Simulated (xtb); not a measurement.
xtb 6.7.1, GFN1-xTB: Co(SH)(nacnac)(OH2)2 (CC1=CC(C)=[N](C)->[Co](<-[OH2])(<-[OH2])([SH])[N]1C), charge 0, multiplicity 4, 31 atoms. The geometry is a generated start, not checked to be a minimum at this level.

- method = GFN1-xTB
- --acc = 1 (default)
- --etemp (K) = 300 (default)
- detailed input (--input) = none: ANC optimiser, Lindh (1995) Hessian, microcycle=20, maxdispl=1.0, hlow=0.01 (default)
- basis functions = 100
- valence electrons = 83

Charge 0 and multiplicity 4 are set for this test and not shown to be the ground state. GFN-xTB has no spin term: --uhf 3 sets the occupations alone.

The structure is relaxed from this start with --opt LEVEL for the levels crude, sloppy, loose, lax, normal, tight, vtight, extreme, once each. Up to the end of the extreme run atoms move by at most 0.55 Å along an axis.

Q: Which level is enough to come within 1 meV of the tightest end point?

A: lax: 21 cycles against 35, ending 0.66 meV above.

```tsv
level	cycles	energy above the extreme run (meV)	gradient norm (eV/Å)
crude	4	39	0.47
sloppy	13	5.4	0.25
loose	14	4.7	0.12
lax	21	0.66	0.077
normal	24	0.18	0.048
tight	26	0.082	0.013
vtight	33	under 0.01	0.0026
extreme	35	—	0.0015
```
